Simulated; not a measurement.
BAs (Imm2), PBE with spin-orbit coupling, rigid bands: Condition of this run: uniaxial stress along [110] of -3.2 GPa (compression positive) (the target of the relaxation). band gap 1.01 eV, N_c = 1.28e19 cm⁻³ and N_v = 5.60e18 cm⁻³ at 300 K, conductivity masses along x (a = (0.01, 2.40, 2.38) Å; b = (2.40, 0.01, 2.38) Å; c = (2.41, 2.41, 0.00) Å) of 0.230 mₑ (electrons) and 0.348 mₑ (holes). Take k_BT = 0.02585 eV.

### Question
Find the intrinsic carrier density and the intrinsic Fermi level.

### Answer
n_i = √(N_c N_v) exp(−E_g/2k_BT) = 8.47e18 × exp(−19.53) = 2.8e10 cm⁻³. The level lies (k_BT/2) ln(N_v/N_c) = -11 meV from mid-gap (positive towards the conduction band). Each 0.1 eV added to the gap lowers n_i by a factor of 6.9.

### Question
What built-in voltage has an abrupt junction with N_A = 1e17 and N_D = 1e18 cm⁻³, all dopants ionised?

### Answer
V_bi = E_g/e − (k_BT/e) ln(N_c N_v/(N_A N_D)) = 1.01 − 0.02585 × 6.57 = 0.84 V. It follows the computed gap one for one.

### Question
A film of it is 5 nm thick, with its normal along x. Estimate the confinement energies in an infinite well.

### Answer
ħ²π²/(2m t²) = 0.376 eV·nm²/(m/mₑ × t²) gives 65.4 meV for electrons and 43.2 meV for holes, so the gap would widen to about 1.12 eV. Finite barriers and nonparabolic bands lower this, and with several valleys or bands the heaviest mass along the normal sets the lowest level, not this average.

Rigid, parabolic bands with the computed gap; masses take one relaxation time for all states. Geometry: cell and atoms relaxed with PBEsol.
